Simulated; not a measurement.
**Amorphous Sb24O36**

Preparation: random packing, a CHGNet melt and quench, and a DFT relaxation. O atoms were pushed apart under 1.9 Å during the dynamics, to hinder bonds among them. The hot cell started wider than the set density and was brought back towards it in steps. It is the lowest in DFT energy of 8 quenches. It is a model cell: composition and starting density were chosen by hand, and all elements were melted together. The geometry includes D3(BJ) dispersion. It was annealed in between by ab initio MD, 161 steps of 2.0 fs from 825 K.

Methods: PBE-D3(BJ), scalar-relativistic without spin-orbit coupling; r2SCAN, scalar-relativistic without spin-orbit coupling; HSE06-D3(BJ), scalar-relativistic without spin-orbit coupling. Geometry, pressure, stress and energy are those of the PBE run. Its sampling: a 2×2×2 Γ-centred mesh; Fermi-Dirac width 0.02 eV; no spin polarisation. Other functionals are single points at the zone centre (r2SCAN at 500 eV; exact exchange cut at the cell's faces), free to take moments where seeds were set.

| Property | Value |
|---|---|
| Number of atoms in the cell | 60 |
| Density (volume relaxed, with D3(BJ)) | 5.55 g/cm³ |
| Volume per atom | 17.45 Å^3 |
| Pressure on a 2×2×2 Γ-centred mesh | -0.07 GPa |
| Largest force and stress component on that mesh (the relaxation ran on the zone centre alone) | 0.14 eV/Å and 0.1 GPa |
| Gap on a 2×2×2 Γ-centred mesh (PBE) | 1.94 eV |
| Gap at the zone centre (PBE) | 2.14 eV |
| Gap at the zone centre (r2SCAN) | 2.39 eV |
| Gap at the zone centre (HSE06) | 3.03 eV |

Cut-offs for bonds: Sb-Sb 3.25 Å, Sb-O 2.76 Å, O-O 1.58 Å. Two cations that share two anions don't count as bonded, nor two that share one unless they lie closer than Sb-Sb 2.97 Å.

```json
{
  "Mean coordination of Sb by anions": "3.92 (7 with 3, 13 with 4, 3 with 5, 1 with 6)",
  "Mean coordination of O": "2.61 (14 with 2, 22 with 3)",
  "Mean Sb-O bond": "2.156 Å (spread 0.214 Å, 94 counted)",
  "Bond angle at Sb": "mean 99.9°, spread 27.6°"
}
```

Its density started from a set value of 5.63 g/cm³. The simulated quench (nominally 55 K/ps over its main leg) is rapid and tends to freeze in more defects than a deposited or slowly cooled glass has. Values belong to this one cell and scatter from quench to quench. Volume and shape were free in the relaxation. On a 2×2×2 Γ-centred mesh force components of up to 0.14 eV/Å stay, since the relaxation ran on the zone centre alone.
